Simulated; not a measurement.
Terminations of the (100) face of zinc-blende AlN (a metastable polymorph) against the chemical potential of N. Δμ(N) runs from -2.69 eV (Al-rich) to 0 (N-rich), a span set by the bulk's formation energy; reservoirs: fcc Al, ½ N2(g). Values are surface energies in J/m², without vibrational terms. Labels give the top and bottom planes; other terminations than these are not in the comparison. Both slabs were relaxed in 1×1 surface cells, which leave no room for dimers or larger reconstructions that could lower these energies.

Level of theory: PBE (plane waves to 420 eV, PAW).

```csv
Δμ(N) (eV),N / N (excess 1 N),Al / Al (excess 1 Al)
-2.69,8.05,2.54
-2.15,7.60,2.98
-1.62,7.16,3.43
-1.08,6.71,3.87
-0.54,6.27,4.32
0.00,5.82,4.76
```
